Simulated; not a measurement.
The reference is LaTiO3 in the cubic perovskite structure (space group Pm-3m, No. 221; a = 3.906 Å). Axes: x, y, z lie along the cube axes.

Level of theory: PBEsol, PAW, cutoff 420 eV, spin-orbit coupling left out.

Strains are applied to the cell and any free atomic positions relax.

One change was made to it. Results:

```json
[
 {"quantity": "shortest interatomic distance", "base": "1.953 Å", "after": "1.934 Å"},
 {"quantity": "pressure (mean of the normal stresses, compression positive)", "base": "0.0 GPa", "after": "2.0 GPa"}
]
```

### Question
Which of these changes matches the shifts?
(A) uniaxial strain ε_yy = −0.29 %
(B) isotropic strain +2.43 %
(C) uniaxial strain ε_zz = −0.97 %
(D) isotropic strain −5.65 %

### Answer
C, uniaxial strain ε_zz = −0.97 %. For comparison, the pressure in the other runs: isotropic strain −5.65 % gives 51.4 GPa; uniaxial strain ε_yy = −0.29 % gives 0.6 GPa; isotropic strain +2.43 % gives -12.3 GPa.

Stability against distortions was not tested. No Hubbard U is applied, and correlation can decide whether such a compound is a metal. The final runs are not spin-polarised. An odd electron count without spin: LaTiO3. Many cubic perovskites are stable only at high temperature; tilts and polar distortions were not tested.
